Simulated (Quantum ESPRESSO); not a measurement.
A working Quantum ESPRESSO input for the (110) slab of Mg (cut from a parent of space group no. 194; 14 atoms in the cell) (DFT, PBE, plane waves, SSSP 1.1.2 efficiency (PBE) pseudopotentials):

```fortran
&CONTROL
  calculation = 'scf'
  prefix = 'pwscf'
  outdir = './out'
  pseudo_dir = './'
  tprnfor = .true.
  tefield = .true.
  dipfield = .true.
/
&SYSTEM
  ibrav = 0
  nat = 14
  ntyp = 1
  ecutwfc = 35
  ecutrho = 280
  occupations = 'smearing'
  smearing = 'fermi-dirac'
  degauss = 0.0036749
  edir = 3
  emaxpos = 0.970
  eopreg = 0.05
  eamp = 0.0
/
&ELECTRONS
  conv_thr = 1.0d-9
  mixing_beta = 0.4
/
ATOMIC_SPECIES
Mg    24.3050  Mg.pbe-n-kjpaw_psl.0.3.0.UPF
CELL_PARAMETERS {angstrom}
   5.1412000000     0.0000000000     0.0000000000
   0.0000000000     5.4941000000     0.0000000000
   0.0000000000     0.0000000000    19.5160000000
ATOMIC_POSITIONS {crystal}
Mg    0.7500000000    0.9362750000    0.2562000000
Mg    0.2500000000    0.2696080000    0.2562000000
Mg    0.7500000000    0.4362750000    0.3374670000
Mg    0.2500000000    0.7696080000    0.3374670000
Mg    0.7500000000    0.9362750000    0.4187330000
Mg    0.2500000000    0.2696080000    0.4187330000
Mg    0.7500000000    0.4362750000    0.5000000000
Mg    0.2500000000    0.7696080000    0.5000000000
Mg    0.7500000000    0.9362750000    0.5812670000
Mg    0.2500000000    0.2696080000    0.5812670000
Mg    0.7500000000    0.4362750000    0.6625330000
Mg    0.2500000000    0.7696080000    0.6625330000
Mg    0.7500000000    0.9362750000    0.7438000000
Mg    0.2500000000    0.2696080000    0.7438000000
K_POINTS {automatic}
5 4 1  0 0 0
```

The run converged in 19 iterations: free energy E − TS -6400.7304 eV; Fermi level (on the code's own zero) 0.79 eV; largest force (vector length) 0.150 eV/Å. Each of these slips is then made, one at a time:

(1)
```diff
-  calculation = 'scf'
+  calculation = 'static'
```

(2)
```diff
-  conv_thr = 1.0d-9
+  conv_thr = 1.0d-1
```

Q: How does each altered input end?

A: 
(1) A value that the program does not know. The program stopped before any SCF iteration.
```
Error in routine  control_checkin (1):
calculation "static" not allowed
```

(2) A convergence threshold that is too loose. The run converged in 5 iterations without an error; against the sound input the free energy goes up by 28.7 meV/atom and the largest force goes from 0.150 to 0.182 eV/Å. The full log also holds: “SCF correction compared to forces is large: reduce conv_thr to get better values”.

The starting cell comes from a database of computed structures (which also holds hypothetical and non-ambient phases and stackings), without a prior relaxation at this level. The slab is cut from that crystal, and its faces are unrelaxed.

Left out of this page: 5 runs of the series outside the window shown, repeating another row's setting, or not comparable.
